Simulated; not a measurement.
Functionals compared on one O on a slab of composition ZrC (8 atoms a cell, 7.1 Å from the lowest to the highest atom), built from the crystal ZrC of space group 225, at the in-plane lattice given, started with O 1.9 Å from Zr, in the program (plane waves, PAW). The structure was relaxed with PBE; the other rows are single points on it, each with its references at the same level. Cutoff 420 eV (500 eV for r2SCAN).

End structure:

```xyz
9
Lattice="3.3325 0.0000 0.0000 -3.3325 3.3325 0.0000 0.0000 0.0000 26.0000" Properties=species:S:1:pos:R:3 pbc="T T T"
C      0.0000     0.0000     8.0000
C     -1.6663     1.6663    10.3564
C     -0.0068     0.0002    12.7050
C     -1.7108     1.6647    14.9446
Zr     0.0000     0.0000    10.3564
Zr    -1.6663     1.6663     8.0000
Zr    -0.0609    -0.0001    14.9977
Zr    -1.6693     1.6655    12.6886
O     -1.0429     1.6679    16.1812
```

Slab: 9 atoms; k 12x9x1, smearing 0.1 eV, dipole-corrected; 4 atoms held, the rest relaxed; no symmetry held; no spin, no spin-orbit, no U, no dispersion correction. At the end it is bonded to C + Zr. In PBE it is, or lies within 0.03 eV of, the lowest of the starts that converged. These notes are the PBE run's. Adsorption energies are against ½ O2(g). A negative adsorption energy means that the adsorbate is more stable on the surface than in its reference.

| functional | adsorption energy (eV) | work function of the top face (eV) | change of the work function (eV) | rough cost of the single point |
|---|---|---|---|---|
| PBE | -2.79 | 4.39 | 0.47 | – |
| RPBE | -2.51 | 4.23 | 0.47 | about 90 core-seconds (a rough figure) |
| r2SCAN | (withheld) | (withheld) | (withheld) | about 3 core-minutes (a rough figure) |

Q: What belongs in the gaps?

A: 
- r2SCAN, adsorption energy (eV): -2.92
- r2SCAN, work function of the top face (eV): 4.47
- r2SCAN, change of the work function (eV): 0.51

The program is a code for electronic structure.
